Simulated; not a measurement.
# A15 Nb₃Sn (cubic form, which distorts at low temperature): how far can PBE be trusted?

Programs: an electronic-structure code.

```
property                         PBE     LDA  PBEsol       reference  PBE less reference
----------------------------  ------  ------  ------  --------------  ------------------
lattice constant a (Å)         5.319   5.221   5.259          5.289*             +0.57 %
bulk modulus B0 (GPa)            162     185     176             165              -1.8 %
cohesive energy (eV/atom)       6.21    7.58    6.88               –                   –
formation enthalpy (eV/atom)  -0.185  -0.215  -0.216  -0.158 ± 0.02*          not scored
```

PBE slightly overestimates the lattice constant a (+0.57 %), while LDA and PBEsol underestimate it. It does well for the bulk modulus (-1.8 %). Where no measured value is used, PBE differs from PBEsol by -0.67 eV/atom in the cohesive energy.

A star marks values at room or unstated temperature without corrections; heat and zero-point motion as a rule enlarge cells and lower moduli and gaps.

Low-temperature values still hold zero-point motion unless their source removed it.

Called good within 5.0 % for the bulk modulus.

Called well off beyond 13.3 % for the bulk modulus (bounds picked here from the quality of each reference). For the lattice constant a, correcting the reference would as a rule widen PBE's miss a little.

Not scored: formation enthalpy (the measured value is unchecked, and PBE's difference from it is about as small as its uncertainty).

Free atoms are spin-polarised, in the lowest state found; at levels without +SOC their spin–orbit coupling is left out.

Spin–orbit coupling is left out, also for the solids with elements from indium on (A15 Nb3Sn); its size isn't shown.

Differences are worked out from the printed values.

The references are measured values: lattice constant a temperature unstated, bulk modulus low temperature, formation enthalpy room temperature, unchecked.

Unless a row names a cell, each level is at its own relaxed cell.

Caveats: symmetry holds this phase in the static calculation, where it need not be a minimum (PBE, LDA, PBEsol); the free atom's electronic state is in doubt (PBE, PBEsol). The program's density-functional and Hartree–Fock values are scalar-relativistic unless marked +SOC, with PAW data made under PBE.

References as tabulated in Priinits et al. (2024), arXiv:2406.00817; Lu and Klein (1997), arXiv:cond-mat/9704251; Wang et al. (2021), doi:10.1038/s41598-021-94550-5.
